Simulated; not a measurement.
**A computed series for NaWO3: response to strain**

Base system: NaWO3 in the cubic perovskite structure (space group Pm-3m, No. 221; a = 3.875 Å). Axes: x, y, z lie along the cube axes.

Strains are applied to the cell and any free atomic positions relax; under biaxial strain the out-of-plane vector relaxes too.

Level of theory: Kohn–Sham DFT with the PBEsol functional, run with PAW and 420 eV plane waves, spin-orbit coupling left out.

Notes on the quantities. pressure: mean of the normal stresses, compression positive.

```csv
change,space group,volume per atom,pressure
base,Pm-3m (No. 221),11.63 Å³,0.0 GPa
"biaxial strain +0.39 %, plane normal [001], relaxed out of plane",P4/mmm (No. 123),11.71 Å³,-1.4 GPa
isotropic strain +3.67 %,Pm-3m (No. 221),12.96 Å³,-19.0 GPa
isotropic strain +4.29 %,Pm-3m (No. 221),13.20 Å³,-21.3 GPa
tensor shear ε_yz = +0.90 %,Cmmm (No. 65),11.63 Å³,0.0 GPa
```

Without a gap, meshes like the base's 12×12×12 leave anisotropic stresses uncertain by several tenths of a GPa, and small strain energies with them. No phonon test of stability was made. No Hubbard U is applied, and correlation can decide whether such a compound is a metal. All final runs are without spin polarisation. An odd electron count without spin: NaWO3. Many cubic perovskites are stable only at high temperature; tilts and polar distortions were not tested.
